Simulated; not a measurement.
Start from BP in the zinc blende structure (space group F-43m, No. 216; a = 4.5483 Å).

(Cell as relaxed with PBE.)

Levels (PAW, earlier PAW set): PBE (420 eV, no spin-orbit coupling); r2SCAN (500 eV, without spin-orbit coupling).

Each level relaxes its own structure.

```
base                        PBE      r2SCAN
-------------------  ----------  ----------
volume per atom        11.76 Å³    11.67 Å³
lattice parameter a  8.595 bohr  8.573 bohr
band gap                1.25 eV     1.41 eV
```

Modification: cell and atoms relaxed at a pressure of 45 GPa.

| quantity | PBE | r2SCAN |
|---|---|---|
| hole mass (degenerate bands, along [100]) | 0.24, 0.24, 0.44 mₑ (at Γ) | ___ |
| volume per atom | 9.69 Å³ | ___ |
| band gap | 0.93 eV | ___ |

**Question.** What does r2SCAN give?

**Answer.** 
- hole mass (degenerate bands, along [100]), r2SCAN: 0.23, 0.23, 0.41 mₑ (at Γ)
- volume per atom, r2SCAN: 9.67 Å³
- band gap, r2SCAN: 1.09 eV

PBE's volume per atom lies 0.02 Å³ above r2SCAN's (0.2 %); PBE's band gap lies 0.16 eV below r2SCAN's. Neither level is exact; r2SCAN is the comparison here, not a measurement.

Load acts through the strain it causes; cell and atoms are relaxed under it. Effective masses come from finite differences of ±0.01 Å⁻¹. Whether these cells are dynamically stable was not tested. Competing high-pressure phases were not computed.
